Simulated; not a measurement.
## PbTiO3, pressure series

The parent structure is PbTiO3 in the cubic perovskite structure (space group Pm-3m, No. 221; a = 3.967 Å).

Cell and atoms are relaxed at each pressure.

The values are results of Kohn–Sham DFT with the PBE functional, run with PAW and 420 eV plane waves, without spin-orbit coupling, earlier PAW set, not measurements.

Notes on the quantities. enthalpy: H = E + PV relative to the base's energy.

```
variant               density  width of the top valence band  shortest interatomic distance       enthalpy
----------------  -----------  -----------------------------  -----------------------------  -------------
base               8.06 g/cm³                        1.20 eV                        1.983 Å              –
pressure −2 GPa    7.97 g/cm³                        1.16 eV                        1.991 Å  -0.16 eV/atom
pressure −1 GPa    8.02 g/cm³                        1.18 eV                        1.987 Å  -0.08 eV/atom
pressure 3 GPa     8.20 g/cm³                        1.25 eV                        1.972 Å  +0.23 eV/atom
pressure 15 GPa    8.68 g/cm³                        1.44 eV                        1.935 Å  +1.12 eV/atom
pressure 30 GPa    9.18 g/cm³                        1.64 eV                        1.899 Å  +2.18 eV/atom
pressure 50 GPa    9.75 g/cm³                        1.87 eV                        1.862 Å  +3.51 eV/atom
pressure 75 GPa   10.35 g/cm³                        2.12 eV                        1.825 Å  +5.07 eV/atom
pressure 100 GPa  10.87 g/cm³                        2.48 eV                        1.795 Å  +6.55 eV/atom
```

With Pb present, leaving out spin-orbit coupling can change the band edges. The levels and masses belong to the bands next to the band gap. Load acts through the strain it causes; cell and atoms are relaxed under it. Stability against distortions was not tested. Competing high-pressure phases were not computed. All final runs are without spin polarisation. Many cubic perovskites are stable only at high temperature; tilts and polar distortions were not tested. This is not the structure that PbTiO3 has at room temperature and ambient pressure.
